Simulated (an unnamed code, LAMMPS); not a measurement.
Crystalline Si, 1000 atoms, one frame of classical dynamics at 1000 K, cell scaled from the potential's lattice parameter to the PBE one and held. Cell 27.35 × 27.35 × 27.35 Å, Si1000, 1000 atoms. Prepared with modified Tersoff potential of Kumagai et al. (Si.tersoff.mod) in LAMMPS: 30 ps at 1000 K at fixed volume, last frame. 

Basis: localised support functions (accuracy medium) on a full density matrix. k-points: zone centre alone; occupations: Fermi-Dirac, 0.086 eV; spin polarisation not allowed. No spin-orbit coupling.

Predict the energy, gap and bonding from PBE, support functions at accuracy medium on the grid of 420 eV (unnamed code).


- energy of this one frame (with the electrons' smearing term) over the static perfect crystal, per atom: 0.101 eV/atom
- electronic character of the cell: no gap resolved at this smearing
- coordination (neighbours within 2.749 Å): 0.2 % 3-fold, 99.8 % 4-fold
- Si-Si bonds, mean ± spread: 2.378 ± 0.088 Å
- bond angles, mean ± spread: 109.3° ± 5.4°
- pressure (static part): 0.46 GPa
